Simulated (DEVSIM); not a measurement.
Schottky contact on n-type In0.49Ga0.51P

System: Schottky contact on n-type In0.49Ga0.51P, at 300 K.

```csv
layer (left to right),material,thickness (μm),Nd (cm⁻³),τn (s),τp (s)
1,In0.49Ga0.51P,1.30,2.8e17,8.3e-10,2.5e-9
```

Left contact: Schottky, work function 5.21 eV, emission velocity 4.7e6 cm/s. Right contact: ohmic. Voltage is applied to the left contact. Recombination: SRH at mid-gap. Mobility is μmin + (μ − μmin)/(1 + (N/Nref)^α).

Constants are typed, rounded textbook-type inputs, not results; the design itself was drawn at random and stands for no fabricated device. Values at 300 K.

```csv
parameter,In0.49Ga0.51P
gap (eV),1.89
affinity (eV),4
permittivity,11.8
Nc (cm⁻³),9e17
Nv (cm⁻³),1.3e19
μn (cm²/Vs),1500
μp (cm²/Vs),80
"μn,min",400
"μp,min",15
"Nref,n",2e16
"Nref,p",1.5e17
αn,0.7
αp,0.8
```

Model (solved in DEVSIM): 1D drift-diffusion, Boltzmann statistics, complete ionisation; no tunnelling, impact ionisation, image-force lowering or self-heating. Metal contacts follow the ideal Schottky-Mott rule: no Fermi-level pinning, no interface dipoles.

| Quantity | Result |
|---|---|
| Potential step across the device at zero bias | 1.180 V |
| Largest field in the device at zero bias | 310000 V/cm |
| Dark forward voltage at 1 A/cm² | 0.864 V |
| Dark forward voltage at 100 A/cm² | 0.985 V |

Small-signal capacitance in reverse bias (quasi-static):

| V (V) | C (nF/cm²) |
|---|---|
| -0.2 | 132 |
| -0.5 | 119 |
| -1 | 104 |
| -1.5 | 94.0 |
| -2 | 86.2 |
| -3 | 75.1 |
| -4 | 67.4 |

Dark forward current:

```json
[
 {"V (V)": "0.05", "J (A/cm²)": "3.2e-14"},
 {"V (V)": "0.10", "J (A/cm²)": "1.9e-13"},
 {"V (V)": "0.15", "J (A/cm²)": "1.2e-12"},
 {"V (V)": "0.20", "J (A/cm²)": "7.5e-12"},
 {"V (V)": "0.25", "J (A/cm²)": "5.0e-11"},
 {"V (V)": "0.30", "J (A/cm²)": "3.4e-10"},
 {"V (V)": "0.35", "J (A/cm²)": "2.3e-9"},
 {"V (V)": "0.40", "J (A/cm²)": "1.6e-8"},
 {"V (V)": "0.45", "J (A/cm²)": "1.1e-7"},
 {"V (V)": "0.50", "J (A/cm²)": "7.7e-7"},
 {"V (V)": "0.55", "J (A/cm²)": "5.3e-6"},
 {"V (V)": "0.60", "J (A/cm²)": "3.7e-5"},
 {"V (V)": "0.65", "J (A/cm²)": "0.00025"},
 {"V (V)": "0.70", "J (A/cm²)": "0.0018"},
 {"V (V)": "0.75", "J (A/cm²)": "0.012"},
 {"V (V)": "0.80", "J (A/cm²)": "0.084"},
 {"V (V)": "0.85", "J (A/cm²)": "0.58"},
 {"V (V)": "0.90", "J (A/cm²)": "4.0"},
 {"V (V)": "0.95", "J (A/cm²)": "27"},
 {"V (V)": "1.00", "J (A/cm²)": "180"},
 {"V (V)": "1.05", "J (A/cm²)": "1000"},
 {"V (V)": "1.10", "J (A/cm²)": "3900"}
]
```
